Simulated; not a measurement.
Structure of amorphous germanium telluride (Ge32Te64) (periodic cell):

```xyz
96
Lattice="16.2625 -0.1446 0.0796 -0.1446 15.0377 -0.2918 0.0796 -0.2918 13.3592" Properties=species:S:1:pos:R:3 pbc="T T T"
Ge     0.6863    11.3953     9.5257
Ge     6.6776     8.5800     9.1530
Ge    12.4314     2.9676     9.7381
Ge     8.3507     5.3358     6.8614
Ge     7.2456     0.3432     5.1507
Ge     6.7739     1.0048     8.8974
Ge    10.2147     1.2560     0.8052
Ge    13.1772    14.4528    11.1592
Ge    10.5654     4.6257     2.3020
Ge     2.8621     0.3590     3.0163
Ge    12.1260     8.8671     0.8170
Ge     1.7531    12.5713    13.0012
Ge    11.3980    11.7917     9.3641
Ge     7.8174    12.4522     7.5078
Ge     3.9258     5.7463     1.3844
Ge    15.7040     0.5988     5.5618
Ge     6.1953     2.6413     2.4963
Ge    13.9091    10.2606     7.9951
Ge     0.6685     1.2551     9.3679
Ge     8.7720    12.1498     4.1274
Ge    12.7867     0.8804     3.4574
Ge     4.3904     9.0278    12.6176
Ge     3.5194     6.2212     5.6371
Ge     0.1875     3.8706    12.6664
Ge     7.1274     4.2391    10.6524
Ge     7.7058    10.1205    12.7703
Ge    13.7232    12.0828     1.1396
Ge    12.7387     7.9257     4.9518
Ge     2.3866    11.3263     5.8930
Ge    14.2934     3.9977     6.3793
Ge    10.4302     5.1087    12.2150
Ge     1.7448     5.8513    10.3612
Te     9.5882    14.1259     5.9066
Te     6.5120     0.1054    11.3784
Te     2.0754    13.4051    10.4800
Te    10.4625     2.1064     3.7302
Te     2.0980     5.1361     3.3715
Te    14.1853    11.8106     3.8715
Te     9.5739    12.1937    -0.0397
Te     9.5983     4.7058     9.6672
Te     9.1194     1.5755     7.8703
Te     1.7363     2.5957     1.8275
Te     1.6626    10.2391     3.4419
Te    12.4293    11.0809    11.8293
Te    15.3388     5.8971    11.2742
Te     5.8432     4.4990     5.8742
Te     9.1898     6.1147     4.3475
Te     1.4914     5.5741     7.3435
Te    12.4639     6.7521     2.4848
Te    12.3993     2.1644     7.1273
Te     6.4261    13.1962     3.2634
Te     6.2667     5.8703     3.3035
Te    14.7294     9.4433     1.2992
Te     0.9212    13.9467     3.9704
Te     9.2834    13.2214    10.2522
Te     6.6264    10.9893     5.3750
Te    10.4041    10.6468     2.2055
Te    15.3676     8.3985     4.5850
Te    14.8591     9.9465    10.7782
Te     4.2481     2.9939     0.5347
Te     7.4998     2.4862    12.6633
Te    11.7515    10.4286     5.6031
Te    11.6161     5.8829     6.2800
Te     5.5596    10.9812     8.8321
Te     4.5980     1.6910     4.5102
Te    11.9205     3.1343    13.2255
Te    15.1720     7.9114     7.3799
Te    10.0937     9.8940     7.8662
Te     2.2320     9.2306     9.8981
Te    15.6146    13.8448     0.2457
Te    16.1509    11.8034     7.1017
Te     5.5814    11.3852    11.6520
Te    12.7034    -0.0701     1.0045
Te     3.8298    14.0414     0.7225
Te    13.1256    14.1205     5.1878
Te     5.4077     3.3193     8.8426
Te     5.6333    14.2316     6.9575
Te     7.1856     0.2153     1.4771
Te     7.6710     7.9922     6.7747
Te    11.8909     7.2876    11.7947
Te    10.7305     0.6671    11.1981
Te     1.7219     6.1685    13.2121
Te     2.1161     3.0596    10.8385
Te     1.8097     9.8830    13.1024
Te     3.7060     8.2942     3.3139
Te     4.6461     6.8184     9.4473
Te     8.7302     8.5007    10.8810
Te     5.7747     6.1638    11.9165
Te     8.4431     5.6393     0.6822
Te    13.4719     5.5244     8.9975
Te     5.9482     9.7090     1.4345
Te     2.8436     8.8693     7.0559
Te    14.8519     2.5479     3.8036
Te     0.5118     2.8567     7.0679
Te    14.6709     1.7598    10.8983
Te    13.1166    13.6381     8.5475
```

Calculation: PBE, scalar-relativistic without spin-orbit coupling, PAW (unnamed code default set, large-core Te) (plane waves to 420 eV).

A CHGNet melt-quench gave the starting glass, which DFT then relaxed. The hot cell started wider than the set density and was brought back towards it in steps. It is the lowest in DFT energy of 4 quenches. It is a model cell: composition and starting density were chosen by hand, and all elements were melted together. No dispersion term was used. Its density started from a set value of 5.33 and ended at 5.34 g/cm³. Cooling (nominally 42 K/ps over its main leg) ran many orders faster than in experiment, which tends to leave more defects and strain. A cell of this size samples the disorder only roughly. The volume was held where the preparation left it and the shape relaxed, at a PBE pressure of 0.5 GPa. Stress components on the final sampling reach 0.7 GPa. On a 2×2×2 Γ-centred mesh force components of up to 0.32 eV/Å stay, since the relaxation ran on the zone centre alone.

Cut-offs for bonds: Ge-Ge 2.85 Å, Ge-Te 3.16 Å, Te-Te 3.31 Å.

Task: Give the coordination numbers, mean bond lengths and angles.

Result: 
```
Property                                                          Result
-----------------------  -----------------------------------------------
Mean coordination of Ge             3.88 (7 with 3, 22 with 4, 3 with 5)
Mean coordination of Te  2.84 (18 with 2, 39 with 3, 6 with 4, 1 with 5)
Mean Ge-Te bond                    2.796 Å (spread 0.126 Å, 124 counted)
Mean Te-Te bond                     3.019 Å (spread 0.172 Å, 29 counted)
Bond angle at Ge                               mean 105.5°, spread 20.7°
Bond angle at Te                               mean 103.1°, spread 25.3°
```
